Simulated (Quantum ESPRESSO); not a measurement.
## A self-consistent single point of Cr3Cu (Pm-3m, 4 atoms in the cell) with Quantum ESPRESSO

Computed with LDA (PZ), GBRV 1.5 ultrasoft (LDA) pseudopotentials (plane waves; Quantum ESPRESSO 7.5).

This input was run:

```fortran
&CONTROL
  calculation = 'scf'
  outdir = './tmp'
  pseudo_dir = './'
  tprnfor = .true.
  tstress = .true.
/
&SYSTEM
  ibrav = 1
  celldm(1) = 6.80664232
  nat = 4
  ntyp = 2
  ecutwfc = 50
  ecutrho = 400
  occupations = 'smearing'
  smearing = 'gauss'
  degauss = 0.0073499
/
&ELECTRONS
  conv_thr = 1.0d-10
/
ATOMIC_SPECIES
Cr    51.9961  cr_lda_v1.5.uspp.F.UPF
Cu    63.5460  cu_lda_v1.2.uspp.F.UPF
ATOMIC_POSITIONS {bohr}
Cr    0.00000000    3.40332116    3.40332116
Cr    3.40332116    0.00000000    3.40332116
Cr    3.40332116    3.40332116    0.00000000
Cu    0.00000000    0.00000000    0.00000000
K_POINTS {automatic}
12 12 12  0 0 0
```

Output, abridged:

```
     G-vector sticks info
     --------------------
     sticks:   dense  smooth     PW     G-vecs:    dense   smooth      PW
     Sum        1481     749    225                42691    15155    2553

     bravais-lattice index     =            1
     lattice parameter (alat)  =       6.8066  a.u.
     unit-cell volume          =     315.3543 (a.u.)^3
     number of atoms/cell      =            4
     number of atomic types    =            2
     number of electrons       =        61.00
     number of Kohn-Sham states=           37
     kinetic-energy cutoff     =      50.0000  Ry
     charge density cutoff     =     400.0000  Ry
     scf convergence threshold =      1.0E-10
     mixing beta               =       0.7000
     number of iterations used =            8  plain     mixing
     Exchange-correlation= SLA  PZ   NOGX NOGC
                           (   1   1   0   0   0   0   0)

     crystal axes: (cart. coord. in units of alat)
               a(1) = (   1.000000   0.000000   0.000000 )
               a(2) = (   0.000000   1.000000   0.000000 )
               a(3) = (   0.000000   0.000000   1.000000 )

     reciprocal axes: (cart. coord. in units 2 pi/alat)
               b(1) = (  1.000000  0.000000  0.000000 )
               b(2) = (  0.000000  1.000000  0.000000 )
               b(3) = (  0.000000  0.000000  1.000000 )

     ./cr_lda_v1.5.uspp.F.UPF
     Pseudo is Ultrasoft + core correction, Zval = 14.0
     Using radial grid of  857 points,  6 beta functions with:
     Q(r) pseudized with  8 coefficients,  rinner =    0.950   0.950   0.950
                                                       0.950   0.950

     ./cu_lda_v1.2.uspp.F.UPF
     Pseudo is Ultrasoft + core correction, Zval = 19.0
     Using radial grid of  867 points,  6 beta functions with:
     Q(r) pseudized with  8 coefficients,  rinner =    1.150   1.150   1.150
                                                       1.150   1.150

     atomic species   valence    mass     pseudopotential
     Cr               14.00    51.99610     Cr( 1.00)
     Cu               19.00    63.54600     Cu( 1.00)

     48 Sym. Ops., with inversion, found

   Cartesian axes

     site n.     atom                  positions (alat units)
         1        Cr     tau(   1) = (   0.0000000   0.5000000   0.5000000  )
         2        Cr     tau(   2) = (   0.5000000   0.0000000   0.5000000  )
         3        Cr     tau(   3) = (   0.5000000   0.5000000   0.0000000  )
         4        Cu     tau(   4) = (   0.0000000   0.0000000   0.0000000  )

     number of k points=    84  Gaussian smearing, width (Ry)=  0.0073
                       cart. coord. in units 2pi/alat
        k(    1) = (   0.0000000   0.0000000   0.0000000), wk =   0.0011574
        k(    2) = (   0.0000000   0.0000000   0.0833333), wk =   0.0069444
        k(    3) = (   0.0000000   0.0000000   0.1666667), wk =   0.0069444
   [... 81 lines left out ...]

     Dense  grid:    42691 G-vectors     FFT dimensions: (  45,  45,  45)

     Smooth grid:    15155 G-vectors     FFT dimensions: (  32,  32,  32)

     Initial potential from superposition of free atoms

     starting charge      57.0000, renormalised to      61.0000

     Self-consistent Calculation

     iteration #  1     ecut=    50.00 Ry     beta= 0.70
     Davidson diagonalization with overlap
     ethr =  1.00E-02,  avg # of iterations =  3.7

     total energy              =    -885.99260412 Ry
     estimated scf accuracy    <      56.99060291 Ry

     iteration #  2     ecut=    50.00 Ry     beta= 0.70
     Davidson diagonalization with overlap
     ethr =  1.00E-02,  avg # of iterations =  5.0

     negative rho (up, down):  3.742E-03 0.000E+00

     total energy              =    -914.30233106 Ry
     estimated scf accuracy    <     197.33077589 Ry

     iteration #  3     ecut=    50.00 Ry     beta= 0.70
     Davidson diagonalization with overlap
     ethr =  1.00E-02,  avg # of iterations =  5.7

     total energy              =    -931.63813457 Ry
     estimated scf accuracy    <      21.64422511 Ry

   [... 27 blocks of this kind left out ...]

     iteration # 31     ecut=    50.00 Ry     beta= 0.70
     Davidson diagonalization with overlap
     ethr =  1.13E-11,  avg # of iterations =  2.1

     total energy              =    -929.92824530 Ry
     estimated scf accuracy    <          1.9E-09 Ry

     iteration # 32     ecut=    50.00 Ry     beta= 0.70
     Davidson diagonalization with overlap
     ethr =  3.15E-12,  avg # of iterations =  2.5

     End of self-consistent calculation

          k = 0.0000 0.0000 0.0000 (  1863 PWs)   bands (ev):

   -94.3847 -52.8615 -52.6684 -52.6684 -52.1983 -52.1983 -52.1983 -24.7580
   -24.7580 -24.7580 -24.3972 -24.3972 -24.3972 -24.1488 -24.1488 -24.1488
     9.7216  13.1353  13.1353  13.5479  13.7201  13.7201  13.7201  16.3156
    16.3156  16.3156  17.1299  17.1299  19.1498  19.1498  19.1498  19.8196
    19.8196  20.4715  20.8899  20.9889  20.9889

          k = 0.0000 0.0000 0.0833 (  1887 PWs)   bands (ev):

   -94.3847 -52.8589 -52.6714 -52.6683 -52.1983 -52.1983 -52.1978 -24.7521
   -24.7521 -24.7491 -24.3991 -24.3991 -24.3981 -24.1601 -24.1531 -24.1531
     9.8144  13.1671  13.1767  13.6034  13.7428  13.7511  13.7511  16.2960
    16.3331  16.3331  17.0587  17.1553  18.9468  18.9468  19.1320  19.7330
    19.8137  20.3925  20.3925  20.4140  20.6848

   [... 82 blocks of this kind left out ...]

     the Fermi energy is    18.0599 ev

!    total energy              =    -929.92824530 Ry
     estimated scf accuracy    <          9.6E-11 Ry
     smearing contrib. (-TS)   =      -0.00137374 Ry
     internal energy E=F+TS    =    -929.92687156 Ry

     The total energy is F=E-TS. E is the sum of the following terms:
     one-electron contribution =    -454.40688497 Ry
     hartree contribution      =     261.90633190 Ry
     xc contribution           =    -104.61137230 Ry
     ewald contribution        =    -632.81494619 Ry

     convergence has been achieved in  32 iterations

     Forces acting on atoms (cartesian axes, Ry/au):

     atom    1 type  1   force =     0.00000000    0.00000000    0.00000000
   [... zero for the other atoms too ...]

     Total force =     0.000000     Total SCF correction =     0.000000

          total   stress  (Ry/bohr**3)                   (kbar)     P=     -164.56
  -0.00111869   0.00000000   0.00000000         -164.56        0.00        0.00
   0.00000000  -0.00111869   0.00000000            0.00     -164.56        0.00
   0.00000000   0.00000000  -0.00111869            0.00        0.00     -164.56

   JOB DONE.
```

The run converged in 32 iterations.

The starting cell comes from a database of computed structures (which also holds hypothetical and non-ambient phases and stackings), without a prior relaxation at this level. Spin polarisation is off. With a pressure of about -16 GPa the cell is away from its equilibrium volume at this level.

Cost on one core of a shared machine: roughly 3 min.
